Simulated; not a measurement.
Start of a relaxation of fluorite (1 1 1) on zinc-blende GaAs (1 1 1) (film strained to the substrate, started from cuts of the bulks and a machine-learned relaxation; slabs As4Ga4 and Ca4F8, which can lie off the formulas), prepared with a machine-learned potential:

```xyz
20
Lattice="4.0628 0.0000 -0.0021 2.0314 3.5185 -0.0064 0.4960 0.2550 26.4119" Properties=species:S:1:pos:R:3 pbc="T T T"
As     2.0611     0.5368     1.8987
As     4.0702     1.7226     5.1986
As     2.0349     2.9025     8.4914
As     2.0909     0.5812    11.8902
Ga     2.0626     2.8806     1.2349
Ga     2.0373     0.5534     4.4432
Ga     4.0643     1.7294     7.7165
Ga     2.0887     2.9234    11.0377
Ca     2.6693     0.5491    15.2247
Ca     4.7179     1.7283    18.2496
Ca     2.6884     2.9071    21.3198
Ca     2.6803     0.5712    24.3755
F      2.6626     2.8879    14.5748
F      4.7062     1.7231    15.9946
F      2.6827     0.5533    17.5540
F      2.6868     2.9020    19.0278
F      4.7195     1.7334    20.6390
F      2.6869     0.5630    22.1201
F      2.6842     2.9108    23.6456
F      4.7167     1.7374    25.1390
```

Level of theory: PBE (plane waves to 420 eV, PAW). Scalar-relativistic, without spin–orbit coupling; the runs are not spin-polarised. Its k-point mesh 7×7×1, Fermi–Dirac width 0.05 eV.

Held fixed: cell quantities a, b, gamma; free forces relaxed under 0.04 eV/Å.

Question: What does it relax into, and how much energy is released?

Answer: The energy falls by 0.377 eV, and the end has space group P1.

```xyz
20
Lattice="4.0626 0.0005 -0.0347 2.0319 3.5166 0.1056 0.2843 1.2180 26.5398" Properties=species:S:1:pos:R:3 pbc="T T T"
As     2.1733     1.6392     1.7524
As     4.2404     2.6589     5.1856
As     2.2438     3.6942     8.6078
As     2.2820     1.2120    11.9428
Ga     2.1683     4.0080     1.1805
Ga     2.2017     1.5149     4.3978
Ga     4.2677     2.5505     7.7827
Ga     2.2747     3.5859    11.1994
Ca     2.3282     1.0387    15.1737
Ca     4.3928     2.0904    18.2833
Ca     2.3917     3.1407    21.4537
Ca     2.4186     0.6779    24.4720
F      2.3254     3.3989    14.8210
F      4.3703     2.1779    16.1061
F      2.3556     0.9400    17.7017
F      2.3710     3.2282    19.2623
F      4.4174     1.9893    20.8508
F      2.4001     0.7615    22.2930
F      2.4117     3.0392    23.9847
F      4.4568     1.8071    25.4430
```
